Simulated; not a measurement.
PbO: response to strain

Take PbO (space group P4/nmm, No. 129; a = 4.034 Å, c = 4.995 Å; layered, stacked along the Cartesian z axis) as the base. Axes: x, y, z lie along a, b, c of the conventional cell.

Strains are applied to the cell and any free atomic positions relax; under biaxial strain the out-of-plane vector relaxes too.

Calculations: PBE-D3(BJ) (PAW, scalar-relativistic without spin-orbit coupling).

```tsv
variant	shortest interatomic distance	space group
base	2.341 Å	P4/nmm (No. 129)
biaxial strain +0.81 %, plane normal [001], relaxed out of plane	2.348 Å	P4/nmm (No. 129)
biaxial strain +2.12 %, plane normal [001], relaxed out of plane	2.360 Å	P4/nmm (No. 129)
uniaxial strain ε_xx = +3.56 %	2.347 Å	Pmmn (No. 59)
uniaxial strain ε_yy = +1.27 %	2.343 Å	Pmmn (No. 59)
```

Stability against distortions was not tested. The program warned that a D3 coordination switch lies within reach, so dispersion energies are less smooth here.
